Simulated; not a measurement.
A 121-atom cell of Ga vacancy + 2 H in beta Ga2O3, charge 0, off equilibrium (a step of a relaxation). All values below come from PBE, PAW (plane waves to 420 eV). 2×2×2 shifted k-points, spin-polarised from a moment of 1 μB. The relaxation began from the geometry relaxed at the charge before, with small random moves. Other starts of this defect can end lower.

```
121
Lattice="12.455 0.000 0.002 0.000 9.250 0.000 -2.785 0.000 11.420" Properties=species:S:1:pos:R:3 pbc="T T T"
Ga     1.552     1.474     1.814
Ga     3.188    -0.030     3.927
Ga     4.853     1.544     1.170
Ga     6.218     1.528     4.527
Ga     7.777    -0.007     1.801
Ga     9.532     1.518     3.888
Ga    11.087    -0.024     1.190
O     -0.982     1.578     4.223
O      1.934    -0.011     0.560
O      1.458     0.050     3.095
O      3.511     1.597     2.482
O      2.940     1.540     5.084
O      5.838    -0.007     1.461
O      5.207    -0.005     4.242
O      8.117     1.538     0.628
O      7.591     1.544     3.218
O      9.654     0.023     2.511
O      9.092     0.020     5.129
O     12.073     1.518     1.497
Ga    -1.385     0.000    10.228
Ga     0.109     1.553     7.519
Ga     1.909    -0.014     9.634
Ga     3.433     1.535     6.876
Ga     4.850     1.532    10.255
Ga     6.372    -0.004     7.505
Ga     8.130     1.532     9.626
Ga     9.661    -0.003     6.900
O     -2.376     1.543     9.940
O      0.475    -0.084     6.396
O     -0.010    -0.011     8.930
O      2.054     1.530     8.183
O      1.591     1.544    10.790
O      4.423    -0.006     7.188
O      3.857    -0.006     9.950
O      6.707     1.542     6.329
O      6.215     1.534     8.937
O      8.287    -0.005     8.198
O      7.787     0.002    10.805
O     10.649     1.560     7.166
Ga     0.081     3.095     4.563
Ga     1.537     4.643     1.815
Ga     3.316     3.091     3.896
Ga     4.831     4.632     1.183
Ga     6.266     4.630     4.541
Ga     7.776     3.084     1.796
Ga     9.560     4.628     3.924
Ga    11.060     3.078     1.175
O     -0.955     4.647     4.268
O      1.880     3.081     0.632
O      1.379     3.074     3.223
O      3.476     4.636     2.489
O      2.972     4.628     5.082
O      5.842     3.099     1.454
O      5.254     3.097     4.250
O      8.134     4.623     0.624
O      7.621     4.615     3.221
O      9.686     3.077     2.490
O      9.212     3.064     5.084
O     12.044     4.614     1.463
Ga    -1.381     3.085    10.266
Ga     0.145     4.617     7.498
Ga     1.909     3.077     9.627
Ga     3.430     4.619     6.878
Ga     4.851     4.619    10.258
Ga     6.366     3.084     7.505
Ga     8.132     4.625     9.627
Ga     9.660     3.075     6.888
O     -2.377     4.619     9.958
O      0.509     3.043     6.348
O     -0.020     3.074     8.943
O      2.065     4.618     8.193
O      1.563     4.624    10.802
O      4.425     3.087     7.186
O      3.856     3.084     9.947
O      6.723     4.618     6.346
O      6.212     4.615     8.940
O      8.290     3.079     8.198
O      7.785     3.078    10.800
O     10.655     4.616     7.197
Ga    -0.065     6.287     4.542
Ga     1.508     7.793     1.862
Ga     3.294     6.175     3.917
Ga     4.824     7.702     1.188
Ga     6.243     7.716     4.525
Ga     7.785     6.170     1.819
Ga     9.638     7.729     3.971
Ga    11.054     6.157     1.181
O     -0.994     7.766     4.308
O      1.875     6.179     0.653
O      1.396     6.175     3.266
O      3.488     7.677     2.500
O      2.948     7.705     5.064
O      5.846     6.171     1.461
O      5.251     6.168     4.251
O      8.128     7.703     0.627
O      7.631     7.709     3.227
O      9.696     6.149     2.492
O      9.140     6.143     5.096
O     12.078     7.713     1.448
Ga    -1.388     6.165    10.283
Ga     0.151     7.640     7.557
Ga     1.915     6.157     9.635
Ga     3.433     7.707     6.882
Ga     4.852     7.702    10.262
Ga     6.370     6.170     7.504
Ga     8.128     7.707     9.635
Ga     9.652     6.149     6.884
O     -2.390     7.701     9.939
O      0.476     6.149     6.379
O     -0.017     6.157     8.953
O      2.065     7.695     8.211
O      1.582     7.697    10.800
O      4.426     6.161     7.193
O      3.854     6.163     9.958
O      6.707     7.710     6.328
O      6.211     7.708     8.939
O      8.288     6.153     8.202
O      7.783     6.159    10.803
O     10.613     7.675     7.186
H      0.007    -0.207     5.563
H     -0.431     0.832     3.837
```

Q: Which atoms (counted from 1) feel the largest forces, and how much energy is released by the end of this relaxation?

A: 
```tsv
atom	Fx	Fy	Fz	size (eV/Å)
Ga80	1.44	-1.36	0.37	2.01
Ga86	-1.35	0.02	-0.15	1.36
O88	-0.29	1.13	-0.17	1.17
Ga1	0.50	0.92	-0.39	1.11
Ga81	0.76	-0.74	-0.18	1.08
```
Relaxation lowers the energy by 0.59 eV.
